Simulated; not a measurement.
Time series of an NVE run of CoSi2 (fluorite type), cell Co32Si64, begun in the crystal structure [in the run: it stayed crystalline; density 4.74 g/cm³, volume +5 % from the start crystal's]. All values below come from PBE (plane waves, PAW). Free energies are counted from the first row's. On the run's last frame a denser k-mesh moved the forces by 0.033 eV/Å rms, the static pressure by 0.01 GPa and the free energy by 3 meV/atom, which is about how far such values are converged.

```tsv
t (fs)	F − F0 (eV)	E_kin (eV)	P (GPa)
0.0	0.000	15.596	0.07
120.0	0.249	15.345	0.18
240.0	-0.652	16.245	-0.20
360.0	0.469	15.127	0.26
480.0	1.153	14.444	0.09
600.0	0.791	14.806	0.17
720.0	-0.058	15.651	-0.13
840.0	0.685	14.913	-0.01
960.0	-1.577	17.168	-0.39
1080.0	-0.441	16.031	-0.07
1200.0	-0.432	16.024	-0.40
1320.0	-0.724	16.314	-0.24
1440.0	-1.978	17.566	-0.70
1560.0	0.280	15.312	0.11
1680.0	2.093	13.504	0.63
1800.0	-0.326	15.922	-0.28
1920.0	0.231	15.364	0.01
2040.0	-0.283	15.874	-0.34
2160.0	0.476	15.119	0.14
2280.0	0.880	14.717	0.06
2400.0	0.103	15.491	-0.19
2520.0	-0.655	16.246	-0.19
2640.0	0.332	15.260	0.26
2760.0	-0.289	15.878	-0.16
2880.0	-0.587	16.176	-0.05
3000.0	1.271	14.325	0.25
3120.0	-0.067	15.657	-0.07
3240.0	-0.666	16.258	-0.34
3360.0	-1.257	16.849	-0.40
3480.0	0.688	14.904	0.14
3600.0	-0.227	15.822	-0.24
3720.0	-1.917	17.507	-0.55
3840.0	1.192	14.402	0.38
3960.0	-0.046	15.636	-0.22
4080.0	-0.320	15.911	0.01
4200.0	0.049	15.540	-0.05
4320.0	0.467	15.123	0.11
4440.0	-0.112	15.705	-0.09
4560.0	0.119	15.471	0.09
4680.0	0.774	14.818	-0.04
4800.0	2.438	13.161	0.51
4920.0	1.182	14.412	0.45
5040.0	1.252	14.340	0.35
5160.0	0.865	14.726	0.05
5280.0	-0.795	16.380	-0.26
5400.0	-0.204	15.793	-0.09
5520.0	-1.362	16.950	-0.41
5640.0	-1.357	16.940	-0.20
5760.0	-1.958	17.540	-0.57
5880.0	0.538	15.054	-0.28
6000.0	1.265	14.327	0.48
6120.0	1.631	13.959	0.17
6240.0	1.259	14.333	0.48
6360.0	0.688	14.902	0.40
6480.0	-1.144	16.729	-0.47
6600.0	-0.111	15.702	0.03
6720.0	0.379	15.209	0.21
6840.0	0.197	15.393	-0.04
6960.0	-2.245	17.828	-0.53
7080.0	0.665	14.927	0.51
7200.0	0.538	15.052	0.27
7320.0	-0.416	16.006	-0.03
7440.0	0.414	15.175	0.19
7560.0	0.032	15.558	0.24
7680.0	-0.375	15.962	0.00
7800.0	1.571	14.022	0.37
7920.0	-1.268	16.854	-0.35
```

### Question
Estimate the mean temperature and pressure of the run and judge its energy conservation.

### Answer
With 3N − 3 = 285 degrees of freedom, T = 2⟨E_kin⟩/((3N − 3)k_B) = 1261 ± 1 K over all steps; mean pressure 0.00 ± 0.02 GPa; F + E_kin drifts by -0.01 meV/atom per ps, negligible against the kinetic energy.
